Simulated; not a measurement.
Results of G0W0@PBEsol (unnamed code hard PAW, contour deformation, complete-basis limit) for quartz-high SiO2 (high-temperature phase).

Numerical settings: largest k mesh 6×6×4 (not extrapolated in the mesh).

Cell (measured lattice):

```cif
data_O6Si3
_chemical_formula_sum 'Si3 O6'
_space_group_name_H-M_alt 'P 1'
_space_group_IT_number 1
_cell_length_a 5.01300
_cell_length_b 5.01300
_cell_length_c 5.47000
_cell_angle_alpha 90.000
_cell_angle_beta 90.000
_cell_angle_gamma 120.000
loop_
_space_group_symop_operation_xyz
  'x, y, z'
loop_
_atom_site_label
_atom_site_type_symbol
_atom_site_fract_x
_atom_site_fract_y
_atom_site_fract_z
_atom_site_occupancy
Si1 Si 0.50000 0.50000 0.33333 1
Si2 Si 0.50000 0.00000 0.00000 1
Si3 Si 0.00000 0.50000 0.66667 1
O1 O 0.19700 0.80300 0.83333 1
O2 O 0.19700 0.39400 0.50000 1
O3 O 0.60600 0.80300 0.16667 1
O4 O 0.80300 0.19700 0.83333 1
O5 O 0.80300 0.60600 0.50000 1
O6 O 0.39400 0.19700 0.16667 1
```

**Question.** Give the computed band gap.

**Answer.** 
- band gap: 8.91 eV (indirect)

Note: symmetry holds this phase in the static calculation, where it need not be a minimum; held by symmetry at 0 K, a high-temperature phase can be a saddle point; cell and atoms aren't relaxed at this level; the gap holds a correction of +0.56 eV to the complete basis.

Static lattice: no zero-point or thermal effects.

Cost on a shared machine: roughly 9 core-hours.
